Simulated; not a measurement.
Start from a 16-atom supercell of La (space group P6_3/mmc, No. 194; a = 3.661 Å, c = 11.718 Å) at its relaxed geometry.

Calculations: unnamed code, PBEsol, PAW, cutoff 420 eV, no spin-orbit coupling.

Base values:

| Quantity | Value |
|---|---|
| Pressure | 0.0 GPa |
| Mean distance from the defect site to its nearest host atoms | 6.83 bohr |

Modification: a neutral Ba on a La site, atoms relaxed at fixed cell, starting from a slightly rattled geometry.

Tabulated Pauling electronegativity and covalent radius: La 1.10, 2.07 Å; Ba 0.89, 2.15 Å.

**Question.** Predict the new pressure, largest displacement of a host atom from its site in the perfect cell and mean distance from the defect site to its nearest host atoms.

**Answer.** The pressure goes from zero to 0.5 GPa; the largest displacement of a host atom from its site in the perfect cell is 0.06 Å; the mean distance from the defect site to its nearest host atoms increases by 0.108 bohr, from 6.83 bohr to 6.93 bohr.

The cell is small, so the values are those of an ordered compound at a high defect concentration; dilute-limit values will differ. The defect cell is not spin-polarised.
